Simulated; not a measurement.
# A computed series for TiO2: response to strain

Start from TiO2 in the anatase structure (space group I4_1/amd, No. 141).

```yaml
crystal:
  lattice:
    - [-1.89941, 1.89941, 4.85035]
    - [1.89941, -1.89941, 4.85035]
    - [1.89941, 1.89941, -4.85035]
  atoms:
    - { symbol: Ti, position: [0.75000, 0.25000, 0.50000] }
    - { symbol: Ti, position: [0.00000, 0.00000, 0.00000] }
    - { symbol: O, position: [0.54355, 0.04355, 0.50000] }
    - { symbol: O, position: [0.79355, 0.79355, 0.00000] }
    - { symbol: O, position: [0.20645, 0.20645, 0.00000] }
    - { symbol: O, position: [0.95645, 0.45645, 0.50000] }
```

Cartesian axes are those of the cell as printed.

Strains are applied to the cell and any free atomic positions relax.

Calculations: PBE, scalar-relativistic without spin-orbit coupling.

Candidates:
(a) uniaxial strain ε_zz = +3.00 %
(b) uniaxial strain ε_zz = +1.20 %
(c) uniaxial strain ε_zz = +0.60 %
(d) uniaxial strain ε_zz = +2.40 %
(e) uniaxial strain ε_zz = +1.80 %

Notes on the quantities. energy relative to the base: free energy F.

Q: Order them by energy relative to the base, lowest first.

A: (c) uniaxial strain ε_zz = +0.60 % (+0.3 meV/atom), (b) uniaxial strain ε_zz = +1.20 % (+1.0 meV/atom), (e) uniaxial strain ε_zz = +1.80 % (+2.2 meV/atom), (d) uniaxial strain ε_zz = +2.40 % (+3.9 meV/atom), (a) uniaxial strain ε_zz = +3.00 % (+6.1 meV/atom)

No phonon test of stability was made. The final runs are not spin-polarised.
